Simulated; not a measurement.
The reference is BeTe in the zinc blende structure (space group F-43m, No. 216; a = 5.664 Å). Axes: x, y, z lie along the cube axes.

Calculations: PBE, spin-orbit coupling left out.

Base values:

The band gap is 2.03 eV and the pressure is 0.1 kbar.

Perturbation: compressive biaxial strain of 0.83 % in the plane normal to [111], as in epitaxy on a mismatched substrate; the out-of-plane cell vector and the atoms relax.

How does this affect the out-of-plane strain?

The out-of-plane strain is +0.33 %.

What happens to the band gap?

The band gap falls by 0.07 eV (2.03 eV → 1.96 eV).

Estimate the effect on the energy relative to the base.

The energy goes up by 1.4 meV/atom.

How does this affect the pressure?

The pressure (mean of the normal stresses, compression positive) goes up by 7.8 kbar, from 0.1 kbar to 7.9 kbar.

With Te present, leaving out spin-orbit coupling can change the band edges. No phonon test of stability was made.
